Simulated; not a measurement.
Take CuAu (space group P4/mmm, No. 123; relaxed with 0.1 eV smearing) as the base.

```yaml
crystal:
  lattice:
    - [2.81285, 0.00000, 0.00000]
    - [0.00000, 2.81285, 0.00000]
    - [0.00000, 0.00000, 3.59296]
  atoms:
    - { symbol: Cu, position: [0.00000, 0.00000, 0.00000] }
    - { symbol: Au, position: [0.50000, 0.50000, 0.50000] }
```

Cartesian axes are those of the cell as printed.

Calculations: DFT with PBEsol, PAW potentials and a 420 eV plane-wave cutoff, no SOC.

Strains are applied to the cell and any free atomic positions relax.

One change was made to it. Results:

```tsv
quantity	base	after
energy relative to the base (free energy F)	0 meV/atom	+0.9 meV/atom
shortest interatomic distance	2.680 Å	2.664 Å
```

**Question.** Name the change that was made.
A. tensor shear ε_xz = +1.43 %
B. tensor shear ε_xz = +0.86 %
C. tensor shear ε_xz = +0.29 %
D. tensor shear ε_xz = +2.00 %
E. tensor shear ε_xz = +1.71 %

**Answer.** B, tensor shear ε_xz = +0.86 %. For comparison, the shortest interatomic distance in the other runs: tensor shear ε_xz = +1.71 % gives 2.648 Å; tensor shear ε_xz = +2.00 % gives 2.643 Å; tensor shear ε_xz = +1.43 % gives 2.653 Å; tensor shear ε_xz = +0.29 % gives 2.675 Å.

Whether these cells are dynamically stable was not tested. All final runs are without spin polarisation.
